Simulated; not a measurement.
The reference is TiC in the rock salt structure (space group Fm-3m, No. 225; relaxed with 0.1 eV smearing).

```
TiC
1.0
    0.00000     2.16654     2.16654
    2.16654     0.00000     2.16654
    2.16654     2.16654     0.00000
Ti C
1 1
Direct
  0.00000   0.00000   0.00000
  0.50000   0.50000   0.50000
```

Cartesian axes are those of the cell as printed.

The values are results of PBE, PAW, 420 eV (spin-orbit coupling left out), not measurements.

Base values:

| Item | Result |
|---|---|
| Shortest interatomic distance | 216.7 pm |

Now apply this change: the cell is compressed by 3.00 % along z with no lateral relaxation, atoms relaxed at fixed cell.

Q: Estimate the effect on the energy relative to the base, stress and shortest interatomic distance.

A: The energy goes up by 16 meV/atom; the stress (xx, yy, zz, yz, xz, xy; compression positive) amounts to (3.8, 3.8, 18.1, 0.0, 0.0, 0.0) GPa; the shortest interatomic distance decreases by 6.5 pm to 210.2 pm.

The cells carry an imposed strain or load. Stability against distortions was not tested. All final runs are without spin polarisation.
